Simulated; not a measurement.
Adsorption energy and surface dipole of F on the 1x1 (001) (indexed on the two-atom tetragonal cell) surface of TiAl (cut with top plane Ti), one in a 2x2 cell, started at the site 'hollow Ti-Ti-Ti-Ti over Al at depth 1.9 Å', worked from the runs' numbers; total energies count from the potentials' own zero.

The numbers are results of PBE (plane waves to 420 eV, PAW), not measurements.

Set-up: 21 atoms, 7.9 Å thick at the start under the adsorbate (thin: gaps and levels are the slab's own); mesh 5x5x1; 0.1 eV smearing; dipole correction on; 8 atoms held, the rest relaxed; held to the start's symmetry, so lower structures may exist; no spin, no spin-orbit, no U, no dispersion correction. At the end it is bonded to 4 Ti. In PBE this state lies 0.07 eV over the lowest of the starts that converged ('bridge Ti-Ti (span 2.8 Å)').

| quantity | value |
|---|---|
| slab with the adsorbate | -35104.215 eV |
| clean slab, same cell and mesh | -34293.689 eV |
| reference, ½ F2(g) | -805.593 eV |
| area of the cell | 31.93 Å² |
| change of the step from the bottom to the top vacuum level | -0.406 eV |

Question: What is the adsorption energy against this reference?

Answer: E(slab + adsorbate) − E(slab) − E(reference) = -4.93 eV, so in this state the adsorbate is more stable than in the reference, at a coverage of 3.13 a nm².

Question: What dipole does adsorption add to the slab along the outward normal (Helmholtz relation, ε₀ = 0.005526 e/(V·Å))?

Answer: p = −ε₀·A·ΔV = 0.072 e·Å = 0.34 D; its positive end points to the vacuum, which lowers the vacuum level.
